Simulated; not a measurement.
Input:

End structure of the (111)B surface of zinc-blende CdTe, Te-terminated, 2x2 with 3 H on 4 top atoms (bottom of the slab: 2 H on 4 bottom sites):

```yaml
crystal:
  lattice:
    - [9.36209, 0.00000, 0.00000]
    - [-4.68105, 8.10781, 0.00000]
    - [0.00000, 0.00000, 32.00000]
  atoms:
    - { symbol: Cd, position: [0.34602, 0.15398, 0.29295] }
    - { symbol: Cd, position: [0.83047, 0.16978, 0.32912] }
    - { symbol: Cd, position: [0.33022, 0.66953, 0.32912] }
    - { symbol: Cd, position: [0.84596, 0.65404, 0.29326] }
    - { symbol: Te, position: [0.17594, 0.32406, 0.33642] }
    - { symbol: Te, position: [0.65970, 0.33978, 0.33706] }
    - { symbol: Te, position: [0.16022, 0.84030, 0.33706] }
    - { symbol: Te, position: [0.67568, 0.82432, 0.33646] }
    - { symbol: Cd, position: [0.16667, 0.33333, 0.42629] }
    - { symbol: Cd, position: [0.66667, 0.33333, 0.42629] }
    - { symbol: Cd, position: [0.16667, 0.83333, 0.42629] }
    - { symbol: Cd, position: [0.66667, 0.83333, 0.42629] }
    - { symbol: Te, position: [0.00000, 0.00000, 0.45615] }
    - { symbol: Te, position: [0.50000, 0.00000, 0.45615] }
    - { symbol: Te, position: [0.00000, 0.50000, 0.45615] }
    - { symbol: Te, position: [0.50000, 0.50000, 0.45615] }
    - { symbol: Cd, position: [0.99440, 0.99739, 0.54485] }
    - { symbol: Cd, position: [0.50288, 0.99712, 0.54506] }
    - { symbol: Cd, position: [0.00009, 0.49991, 0.54616] }
    - { symbol: Cd, position: [0.50261, 0.50560, 0.54485] }
    - { symbol: Te, position: [0.33338, 0.16662, 0.57224] }
    - { symbol: Te, position: [0.83256, 0.16511, 0.57809] }
    - { symbol: Te, position: [0.33489, 0.66744, 0.57809] }
    - { symbol: Te, position: [0.83250, 0.66750, 0.57793] }
    - { symbol: Cd, position: [0.33348, 0.16652, 0.66007] }
    - { symbol: Cd, position: [0.80989, 0.11939, 0.66648] }
    - { symbol: Cd, position: [0.38061, 0.69011, 0.66648] }
    - { symbol: Cd, position: [0.80981, 0.69019, 0.66626] }
    - { symbol: Te, position: [0.16382, 0.33618, 0.68705] }
    - { symbol: Te, position: [0.67286, 0.33635, 0.68700] }
    - { symbol: Te, position: [0.16365, 0.82714, 0.68700] }
    - { symbol: Te, position: [0.66691, 0.83309, 0.71523] }
    - { symbol: H, position: [0.33451, 0.16549, 0.23983] }
    - { symbol: H, position: [0.83422, 0.66578, 0.24015] }
    - { symbol: H, position: [0.17821, 0.32179, 0.73898] }
    - { symbol: H, position: [0.64389, 0.32217, 0.73893] }
    - { symbol: H, position: [0.17783, 0.85611, 0.73893] }
```

Slab: 37 atoms, 16.0 Å thick at the start with caps and adatoms; k 3x3x1, smearing 0.025 eV, dipole-corrected; 8 atoms held, the rest relaxed; start symmetry kept, larger cells not searched; spin-polarised, no spin-orbit, no U. The slab shows no gap over 0.04 eV on its mesh. The starting moment vanished. It is one candidate, not shown to be the stable structure of the face.

Problem. Predict the work function of the top face from PBE.

Solution. 2.78 eV
